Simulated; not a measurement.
**Competing hops of interstitial C in 4H silicon carbide, charge state +2**

Consider interstitial C in 4H silicon carbide, charge state +2. These are PBE, PAW (plane waves to 420 eV) values and carry that method's errors.

Cell of 72 host sites held at the relaxed PBE lattice; the Γ point alone; Fermi-Dirac width 0.01 eV, spin-restricted; finite-size errors left in. Static, classical nuclei. The charge state is imposed; whether it is stable for some Fermi level was not computed. Sites that were not tried may lie lower.

Barriers: single points on a 2×2×2 k-point mesh shifted by half a step along c at the bands' geometries (for the hop in the table this differs from the band's own by 0.07 eV, and is uncertain by about as much).

| Route | Start site over the lowest site run (eV) | Hop (Å) | Forward barrier (eV) | Backward barrier (eV) | Neighbours at the start | Neighbours at the saddle | Saddle order | Forward, on the band's own sampling (eV) |
|---|---|---|---|---|---|---|---|---|
| a concerted move, in which C travels most (a local rearrangement) | 0.00 | 1.00 | 0.22 | 0.22 | C at 1.26; 2 Si at 1.87 Å | C at 1.24; Si at 1.83, 2 Si at 2.20 Å | not checked, on a symmetry element | 0.29 |

Paths come from CI-NEB runs.  A band can be held on a symmetry element, so unchecked saddle points there may be too high. A further band (a concerted move, in which C travels most, 1.42 Å) gave 0.62 eV forward on its own sampling, 1.09 eV above the lowest site run, but the program raised a warning about an end point of the band, so it is not taken as a result. A further band (a concerted move, in which C travels most, 1.22 Å) gave 0.99 eV forward on its own sampling, 0.99 eV above the lowest site run, but a shoulder points to a second hump between its images, so it is not taken as a result. A further band (a concerted move, in which C travels most, 1.56 Å) gave 1.09 eV forward on its own sampling, 1.09 eV above the lowest site run, but a shoulder points to a second hump between its images, so it is not taken as a result. The Γ point alone is too coarse for these three bands: on the denser mesh their forward barriers become 0.93, 1.22 and 1.42 eV, in the order given.

The whole set of runs took roughly 1.9 core-hours.
